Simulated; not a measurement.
**How the band gap of CsGeBr3 (R3m, No. 160; structure not from a measured cell) moves with the method**

No measured value is used here.

```tsv
level (code)	value (eV)
LDA	0.64
PBEsol	0.62
r²SCAN+SOC	0.80 (direct)
HSE06	1.21
PBE0	1.83
G0W0@PBEsol+SOC	2.23 ± 0.05
```

Computed values are for a static lattice. Spin–orbit coupling is included only where a level's name says +SOC; with heavier elements it mostly lowers gaps and can invert bands.  A ± on a computed value is a rough bar: the spread of its extrapolation, a floor set from checks against published values, or a statistical error. G0W0@PBEsol+SOC: the spin–orbit shift is added from PBEsol; filled d or f shells below the valence bands can shift G0W0 gaps through exchange with them, which wasn't tested here. Values are at the PBEsol cell; G0W0@PBEsol+SOC is at a different cell, larger and with Ge further off centre, not relaxed at this level and not confirmed as the measured one. Its difference from the other rows therefore mixes the change of structure with that of method. Cutoffs and k meshes differ between the levels. The program's density-functional and Hartree–Fock values are scalar-relativistic unless marked +SOC, with PAW data made under PBE.

The program is an electronic-structure code.
